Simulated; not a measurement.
We look at the formation energy of Ca3CO (anti-perovskite, Pm-3m) from the elements. Reaction: C (graphite) + 3 Ca (fcc) + 1/2 O2 (gas) → Ca3CO (anti-perovskite). A negative value means that the right-hand side lies lower. The value is per atom of the solid.

Ca3CO (anti-perovskite, Pm-3m), 5 atoms in the cell; this is a structure built by hand that this text hasn't matched to a measured one, k-point mesh 8×8×8 on the run's own vectors.
```xyz
5
Lattice="4.4779 0.0000 0.0000 0.0000 4.4779 0.0000 0.0000 0.0000 4.4779" Properties=species:S:1:pos:R:3 pbc="T T T"
Ca     2.2390     0.0000     2.2390
Ca     0.0000     2.2390     2.2390
Ca     2.2390     2.2390     0.0000
C      0.0000     0.0000     0.0000
O      2.2390     2.2390     2.2390
```

C (graphite, P6₃/mmc), 4 atoms in the cell, k-point mesh 18×18×6 on the run's own vectors. Conventional cell: a = b = 2.4650 Å, c = 6.7419 Å, α = β = 90.00°, γ = 120.00°.

Ca (fcc, Fm-3m), 1 atom in the cell, k-point mesh 18×18×18 on the run's own vectors. Conventional cell: a = b = c = 5.4370 Å, α = β = γ = 90.00°.

An isolated O2 molecule (triplet) in a box of 11 × 11 × 13 Å.

Computed with an electronic-structure code (plane waves, PAW), the program's default PAW set, cutoff 420 eV, 500 eV for r2SCAN. The structures are at rest with PBE+D3(BJ); other levels are single points on them. HSE06 runs on coarser k-point meshes, mended by the PBE difference between the two meshes. Some cells are metallic or hold partly filled levels, where a hybrid on a coarse mesh is less sure. Neutral cells; Fermi-Dirac smearing of at most 0.10 eV in the solids, energies taken to zero width. The lattices are those relaxed with PBE+D3(BJ), so at other levels the solids can be strained, which adds to the spread. A dispersion term (D3(BJ), or D4 for r2SCAN) was computed beside these levels and is taken off wherever the name lacks it. Static lattices, no vibrational contributions. Cells are local rest points, mostly with their start's symmetry.

Problem. Give the value at the level r2SCAN.

Solution. -0.81 eV/atom, for C (graphite) + 3 Ca (fcc) + 1/2 O2 (gas) → Ca3CO (anti-perovskite).

Problem. List the value at the remaining levels and say how far they part.

Solution. 
```tsv
Functional	value (eV/atom)	less r2SCAN
PBE	-0.64	0.17
PBE+D3(BJ)	-0.74	0.07
HSE06	-0.63	0.18
```

The levels span 0.18 eV/atom, from r2SCAN (-0.81) to HSE06 (-0.63).

The program is a quantum-chemistry and plane-wave code.
